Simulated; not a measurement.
System: Ti vacancy in TiO2 (Pbca) (charge state -4). These are PBE, PAW (plane waves to 420 eV) values and carry that method's errors.

Settings: 96 host sites, the relaxed PBE lattice, the Γ point alone, smearing 0.01 eV, spin-restricted, no image-charge correction. Static, classical nuclei. The charge state is imposed; whether it is stable for some Fermi level was not computed. Forms of the defect that were not tried may lie lower.

Barriers: single points on a 2×2×2 k-point mesh shifted by half a step at the bands' geometries.

The step: one Ti atom jumps into the vacancy from a nearby Ti site; the atom moves 3.52 Å along (-0.49, 0.24, -0.18) of the unit cell; the moving atom starts with neighbours O at 1.78, O at 1.89, O at 1.95, O at 2.02, O at 2.08, O at 2.11 Å and ends with O at 1.80, O at 1.89, O at 1.95, O at 2.05, O at 2.07, O at 2.08 Å.

Task: What is the computed migration barrier of this step (PBE, PAW)?

Result: 2.64 eV, the same both ways. At the saddle the moving atom has neighbours O at 1.72, O at 1.83, O at 1.89, O at 1.93 Å. The saddle point's order was not checked.
